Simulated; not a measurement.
The reference is an 8-atom supercell of BeTe in the zinc blende structure (space group F-43m, No. 216; a = 5.6569 Å) at its relaxed geometry.

All numbers come from plane-wave PAW DFT at the r2SCAN level (unnamed code 500 eV), scalar-relativistic without spin-orbit coupling.

One neutral defect a cell, atoms relaxed at fixed cell.

One change was made to it. Results:

```json
[
 {"quantity": "largest displacement of a host atom from its site in the perfect cell", "base": "–", "after": "0.08 Å"},
 {"quantity": "pressure", "base": "0.0 GPa", "after": "3.3 GPa"}
]
```

Which change produced these results?
(A) H interstitial (started 2.45 Å from the nearest host atom), symmetric start
(B) Li interstitial (started 2.31 Å from the nearest host atom)
(C) W on a Te site, symmetric start

B, Li interstitial (started 2.31 Å from the nearest host atom). For comparison, the pressure in the other runs: H interstitial (started 2.45 Å from the nearest host atom), symmetric start gives 1.1 GPa; W on a Te site, symmetric start gives -0.6 GPa.

The magnetic state is the one reached from the starting moments; the real material's order can differ, and small cells can't hold many antiferromagnetic ones. In so small a cell the defect repeats every few ångströms: this is an ordered compound, not a dilute defect. A case with no gap was solved on a k-mesh chosen for an insulator, which is coarse for it. Defects with a symmetric start kept the site's symmetry and may sit on a saddle; the others started slightly shaken. Seeded moments were not kept for Li interstitial (started 2.31 Å from the nearest host atom).
